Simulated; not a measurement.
MgTe: response to strain

Take MgTe in the zinc blende structure (space group F-43m, No. 216; a = 6.368 Å) as the base.

Strains are applied to the cell and any free atomic positions relax.

Method: LDA, PAW, cutoff 420 eV, without spin-orbit coupling.

Candidates:
(a) isotropic strain −2.50 %
(b) isotropic strain −1.50 %
(c) isotropic strain −1.00 %

Notes on the quantities. energy relative to the base: free energy F.

### Question
Order them by energy relative to the base, lowest first.

### Answer
(c) isotropic strain −1.00 % (+3.7 meV/atom), (b) isotropic strain −1.50 % (+8.4 meV/atom), (a) isotropic strain −2.50 % (+24 meV/atom)

Whether these cells are dynamically stable was not tested.
